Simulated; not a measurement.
A computed series for Re3Pd: element substitutions

The parent structure is Re₃Pd (space group P6_3/mmc, No. 194; a = 5.499 Å, c = 4.393 Å; a cell from a computed database, its experimental status unchecked).

Each row replaces one element on all its sites; cell and atoms are relaxed.

All numbers come from DFT with PBEsol, PAW potentials and a 420 eV plane-wave cutoff, without spin-orbit coupling.

```csv
case,shortest interatomic distance,c/a ratio
base,2.649 Å,0.799
Pd → Pt,[?],[?]
Re → P,2.265 Å,0.591
Pd → Te,2.732 Å,0.759
```

Question: Complete the table.

Answer: 
- Pd → Pt, shortest interatomic distance: 2.644 Å
- Pd → Pt, c/a ratio: 0.794

No phonon test of stability was made. As relaxed here, PdP3 and Re3Te are hypothetical phases, not in the database extracts checked. For Re3Pt in this form, whether it has been made was not checked. The final runs are not spin-polarised. PdP3 changed shape or symmetry markedly on relaxing and may have left the parent's structure type.
